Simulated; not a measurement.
For LaAlO3 (R-3c, No. 167; start mp-2920; cell taken from a computed entry), PBEsol (plane waves, PAW) gives:

| Item | Value |
|---|---|
| lattice constant a | 5.353 Å |
| lattice parameter c | 13.048 Å |
| band gap | 3.94 eV |

Question: What does r²SCAN (plane waves, PAW) give for the same quantities?

Answer: 
- lattice constant a: 5.367 Å (increases by 0.3 %)
- lattice parameter c: 13.107 Å (grows by 0.5 %)
- band gap: 4.38 eV (grows by 0.44 eV)

Changes are worked out from the printed values.

Unless a cell is named, each level is at its own relaxed cell (PBEsol 10.79, r²SCAN 10.90 Å³/atom).

Levels without +SOC have no spin–orbit coupling; where heavier elements are present it shifts gaps, mostly down, and can invert bands. Density-functional gaps are differences of (generalised) Kohn–Sham levels.

The program's density-functional and Hartree–Fock values are scalar-relativistic unless marked +SOC, with PAW data made under PBE.

A start named mp-… is a Materials Project structure, which need not be a measured phase.
